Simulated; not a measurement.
Surface energy of the (10-10) surface of MoP in its 1x1 cell (cut with top plane P, bottom plane Mo), outermost plane spacing 0.94 Å in the ideal cut, worked from total energies, which count from the potentials' own zero.

The numbers are results of RPBE, at the PBE geometry (plane waves to 420 eV, PAW), not measurements.

Model: 10-atom slab, Mo5P5, 12.2 Å thick at the start, 12x12x1 mesh, Fermi-Dirac 0.1 eV, dipole correction, single point; on the structure that PBE left under its start's symmetry; no spin, no spin-orbit, no U.

| quantity | value |
|---|---|
| slab, Mo5P5 | -28613.6896 eV |
| bulk cell, MoP, on the slab's in-plane mesh | -5723.2370 eV |
| area of one face | 10.352 Å² |

Task: What surface energy follows, as the mean over the slab's two faces?

Result: the slab holds N = 5 bulk cells, so E(slab) − N·E(bulk) = 2.495 eV. Divided by 2A = 20.70 Å² this is 120.5 meV/Å², and with 1 eV/Å² = 16.02 J/m², γ = 1.93 J/m².
